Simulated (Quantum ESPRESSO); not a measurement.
# Input and output of a self-consistent single point for ZnMo3 (Pm-3m, 4 atoms in the cell) (Quantum ESPRESSO)

Computed with LDA (PZ), GBRV 1.5 ultrasoft (LDA) pseudopotentials (plane waves; Quantum ESPRESSO).

Input:

```fortran
&control
  calculation = 'scf'
  prefix = 'pwscf'
  outdir = './out'
  pseudo_dir = './'
  tprnfor = .true.
  tstress = .true.
/
&system
  ibrav = 0
  nat = 4
  ntyp = 2
  ecutwfc = 50
  ecutrho = 400
  occupations = 'smearing'
  smearing = 'methfessel-paxton'
  degauss = 0.0147
/
&electrons
  conv_thr = 1.0d-10
  mixing_beta = 0.4
/
ATOMIC_SPECIES
Zn    65.3800  zn_lda_v1.uspp.F.UPF
Mo    95.9500  mo_lda_v1.uspp.F.UPF
ATOMIC_POSITIONS bohr
Zn    0.000000000    0.000000000    0.000000000
Mo    0.000000000    3.725736784    3.725736784
Mo    3.725736784    0.000000000    3.725736784
Mo    3.725736784    3.725736784    0.000000000
K_POINTS automatic
8 8 8  0 0 0
CELL_PARAMETERS angstrom
   3.943150000     0.000000000     0.000000000
   0.000000000     3.943150000     0.000000000
   0.000000000     0.000000000     3.943150000
```

Output, abridged:

```
     Message from routine setup:
     using ibrav=0 with symmetry is DISCOURAGED, use correct ibrav instead
     G-vector sticks info
     --------------------
     sticks:   dense  smooth     PW     G-vecs:    dense   smooth      PW
     Sum        1765     885    277                55803    19837    3287

     bravais-lattice index     =            0
     lattice parameter (alat)  =       7.4515  a.u.
     unit-cell volume          =     413.7390 (a.u.)^3
     number of atoms/cell      =            4
     number of atomic types    =            2
     number of electrons       =        62.00
     number of Kohn-Sham states=           37
     kinetic-energy cutoff     =      50.0000  Ry
     charge density cutoff     =     400.0000  Ry
     scf convergence threshold =      1.0E-10
     mixing beta               =       0.4000
     number of iterations used =            8  plain     mixing
     Exchange-correlation= SLA  PZ   NOGX NOGC
                           (   1   1   0   0   0   0   0)

     crystal axes: (cart. coord. in units of alat)
               a(1) = (   1.000000   0.000000   0.000000 )
               a(2) = (   0.000000   1.000000   0.000000 )
               a(3) = (   0.000000   0.000000   1.000000 )

     reciprocal axes: (cart. coord. in units 2 pi/alat)
               b(1) = (  1.000000  0.000000  0.000000 )
               b(2) = (  0.000000  1.000000  0.000000 )
               b(3) = (  0.000000  0.000000  1.000000 )

     ./zn_lda_v1.uspp.F.UPF
     Pseudo is Ultrasoft, Zval = 20.0
     Using radial grid of  943 points,  6 beta functions with:
     Q(r) pseudized with  8 coefficients,  rinner =    1.100   1.100   1.100
                                                       1.100   1.100

     ./mo_lda_v1.uspp.F.UPF
     Pseudo is Ultrasoft + core correction, Zval = 14.0
     Using radial grid of  889 points,  6 beta functions with:
     Q(r) pseudized with  6 coefficients,  rinner =    1.000   1.000   1.000
                                                       1.000   1.000

     atomic species   valence    mass     pseudopotential
     Zn               20.00    65.38000     Zn( 1.00)
     Mo               14.00    95.95000     Mo( 1.00)

     48 Sym. Ops., with inversion, found

   Cartesian axes

     site n.     atom                  positions (alat units)
         1        Zn     tau(   1) = (   0.0000000   0.0000000   0.0000000  )
         2        Mo     tau(   2) = (   0.0000000   0.5000000   0.5000000  )
         3        Mo     tau(   3) = (   0.5000000   0.0000000   0.5000000  )
         4        Mo     tau(   4) = (   0.5000000   0.5000000   0.0000000  )

     number of k points=    35  Methfessel-Paxton smearing, width (Ry)=  0.0147
                       cart. coord. in units 2pi/alat
        k(    1) = (   0.0000000   0.0000000   0.0000000), wk =   0.0039062
        k(    2) = (   0.0000000   0.0000000   0.1250000), wk =   0.0234375
        k(    3) = (   0.0000000   0.0000000   0.2500000), wk =   0.0234375
   [... 32 lines left out ...]

     Dense  grid:    55803 G-vectors     FFT dimensions: (  48,  48,  48)

     Smooth grid:    19837 G-vectors     FFT dimensions: (  36,  36,  36)

     Initial potential from superposition of free atoms

     starting charge      61.9973, renormalised to      62.0000

     negative rho (up, down):  7.989E-05 0.000E+00

     Self-consistent Calculation

     iteration #  1     ecut=    50.00 Ry     beta= 0.40
     Davidson diagonalization with overlap
     ethr =  1.00E-02,  avg # of iterations =  2.0

     Threshold (ethr) on eigenvalues was too large:
     Diagonalizing with lowered threshold

     Davidson diagonalization with overlap
     ethr =  8.35E-04,  avg # of iterations =  1.1

     negative rho (up, down):  8.629E-05 0.000E+00

     total energy              =    -879.51090664 Ry
     estimated scf accuracy    <       0.49545013 Ry

     iteration #  2     ecut=    50.00 Ry     beta= 0.40
     Davidson diagonalization with overlap
     ethr =  7.99E-04,  avg # of iterations =  2.9

     negative rho (up, down):  1.102E-04 0.000E+00

     total energy              =    -879.65512768 Ry
     estimated scf accuracy    <       0.24546814 Ry

     iteration #  3     ecut=    50.00 Ry     beta= 0.40
     Davidson diagonalization with overlap
     ethr =  3.96E-04,  avg # of iterations =  2.0

     negative rho (up, down):  1.283E-04 0.000E+00

     total energy              =    -879.67929556 Ry
     estimated scf accuracy    <       0.01309341 Ry

   [... 7 blocks of this kind left out ...]

     iteration # 11     ecut=    50.00 Ry     beta= 0.40
     Davidson diagonalization with overlap
     ethr =  5.48E-12,  avg # of iterations =  3.9

     negative rho (up, down):  1.096E-04 0.000E+00

     total energy              =    -879.68320033 Ry
     estimated scf accuracy    <          5.9E-09 Ry

     iteration # 12     ecut=    50.00 Ry     beta= 0.40
     Davidson diagonalization with overlap
     ethr =  5.48E-12,  avg # of iterations =  2.1

     negative rho (up, down):  1.096E-04 0.000E+00

     End of self-consistent calculation

          k = 0.0000 0.0000 0.0000 (  2517 PWs)   bands (ev):

  -106.1343 -60.7375 -60.7375 -60.7375 -41.6926 -41.4260 -41.4260 -16.1916
   -16.1916 -16.1916 -15.5808 -15.5808 -15.5808 -15.2013 -15.2013 -15.2013
    10.9249  11.6709  11.6709  11.8045  11.8045  11.8045  13.4920  15.7978
    15.7978  15.7978  16.1789  16.1789  20.1343  20.1343  20.1343  21.2691
    21.2691  21.2691  21.8189  21.8189  23.1040

          k = 0.0000 0.0000 0.1250 (  2481 PWs)   bands (ev):

  -106.1343 -60.7375 -60.7375 -60.7374 -41.6837 -41.4350 -41.4259 -16.1706
   -16.1706 -16.1591 -15.5884 -15.5884 -15.5843 -15.2438 -15.2171 -15.2171
    11.1164  11.7043  11.7125  11.8167  11.8344  11.8344  13.6601  15.8274
    15.8879  15.8879  16.0588  16.3343  19.5643  19.5643  20.0100  20.6868
    21.6029  21.6029  21.6246  21.8140  22.8325

   [... 33 blocks of this kind left out ...]

     the Fermi energy is    19.2440 ev

!    total energy              =    -879.68320033 Ry
     estimated scf accuracy    <          8.3E-11 Ry
     smearing contrib. (-TS)   =       0.00019931 Ry
     internal energy E=F+TS    =    -879.68339964 Ry

     The total energy is F=E-TS. E is the sum of the following terms:
     one-electron contribution =    -431.97657596 Ry
     hartree contribution      =     250.88959678 Ry
     xc contribution           =     -99.12688428 Ry
     ewald contribution        =    -599.46953617 Ry

     convergence has been achieved in  12 iterations

     negative rho (up, down):  1.096E-04 0.000E+00

     Forces acting on atoms (cartesian axes, Ry/au):

     atom    1 type  1   force =     0.00000000    0.00000000    0.00000000
   [... zero for the other atoms too ...]

     Total force =     0.000000     Total SCF correction =     0.000000

     negative rho (up, down):  1.096E-04 0.000E+00
          total   stress  (Ry/bohr**3)                   (kbar)     P=     -141.56
  -0.00096227   0.00000000   0.00000000         -141.56        0.00        0.00
   0.00000000  -0.00096227   0.00000000            0.00     -141.56        0.00
   0.00000000   0.00000000  -0.00096227            0.00        0.00     -141.56

   JOB DONE.
```

The run converged in 12 iterations.

The starting cell comes from a database of computed structures (which also holds hypothetical and non-ambient phases and stackings), without a prior relaxation at this level. Spin polarisation is off. With a pressure of about -14 GPa the cell is away from its equilibrium volume at this level.

Cost on one core of a shared machine: roughly 80 s.
